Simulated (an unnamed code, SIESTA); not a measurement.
# One structure in several programs: LaNiGe3 (I4mm, 5 atoms in the cell)

Self-consistent single point.

```yaml
crystal:
  lattice:
    - [-2.20741, 2.20741, 4.85509]
    - [2.20741, -2.20741, 4.85509]
    - [2.20741, 2.20741, -4.85509]
  atoms:
    - { symbol: La, position: [0.57190, 0.57190, 0.00000] }
    - { symbol: Ni, position: [0.23409, 0.23409, 0.00000] }
    - { symbol: Ge, position: [0.82993, 0.32993, 0.50000] }
    - { symbol: Ge, position: [0.32993, 0.82993, 0.50000] }
    - { symbol: Ge, position: [0.99096, 0.99096, 0.00000] }
```

Shared settings, as the unnamed code writes them: kpoints.mp_grid.grid = 6 6 6; magnetization.spin_orbit = true; scf.occupations.method = gaussian; scf.occupations.width = 0.2 eV. Potentials and cutoffs stand in the table.

| code | model | pressure (GPa) | largest force (eV/Å) | cutoff |
|---|---|---|---|---|
| unnamed code | PBEsol with spin-orbit coupling, PAW files made with PBE | -3.02 | 0.134 | default |
| SIESTA | GGA PBEsol with spin-orbit coupling, numerical atomic orbitals TZP, PseudoDojo PBEsol fully relativistic norm-conserving potentials (rewritten from UPF to PSML) | – | 0.461 | grid 300 Ry |

Size of the force on each atom (eV/Å): Sizes of forces hide their directions.

| code | La1 | Ni2 | Ge3 | Ge4 | Ge5 |
|---|---|---|---|---|---|
| unnamed code | 0.052 | 0.047 | 0.017 | 0.017 | 0.134 |
| SIESTA | 0.113 | 0.156 | 0.207 | 0.207 | 0.461 |

A dash marks a value that a program does not give, or that is left out as unsure.

The spread over the programs that give each value: largest force within 0.327 eV/Å.

SIESTA uses small atom-centred bases, whose incompleteness enters pressures, forces and empty levels differently from a plane-wave cutoff.

The starting cell comes from a database of computed structures (which also holds hypothetical and non-ambient phases and stackings), without a prior relaxation at this level. Its lattice was rescaled by a random factor within 2.5 % of one.

Keys are those of the unnamed code.
